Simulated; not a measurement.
Thermal properties of GaSb (zinc blende, F-43m) at 300 K from quasi-harmonic approximation (plane waves, PAW), for several functionals and conditions. The first row is the reference, at zero pressure. The run noted for some of its cells that the k mesh resolves the field response roughly. At zero pressure the gap is small or closed at this level, and a narrow smearing was used; at 5 GPa the crystal was treated as an insulator with fixed occupations. Dynamical quadrupoles are not included in the interpolation of the phonons between the solved wave vectors. Spin-orbit coupling is not included.

```csv
run,q mesh / k mesh,V (Å³/atom),α_L (10⁻⁶/K),bulk modulus B_T (GPa),γ,C_P (J/mol/K)
PBEsol,5×5×5 / 10×10×10,28.74,7.1,49.0,0.76,47.9
"PBEsol, coarser phonon mesh (3×3×3)",3×3×3 / 9×9×9,28.72,6.5,49.1,0.69,47.8
LDA,5×5×5 / 10×10×10,27.86,?,?,0.77,47.8
"PBEsol, pressure 5 GPa",5×5×5 / 10×10×10,26.42,2.9,71.4,0.42,47.2
```

**Question.** Some entries are withheld; supply them.

**Answer.** 
- LDA, α_L (10⁻⁶/K): 6.9
- LDA, bulk modulus B_T (GPa): 52.8

No phase change or melting is allowed for: the numbers belong to this structure as given. The runs of GaSb (PBEsol) noted for some cells that the k mesh resolves the field response roughly; how far this moves their values was not measured.

The PAW data sets were generated under PBE and serve the other functionals too.

The program is a code for electronic structure.
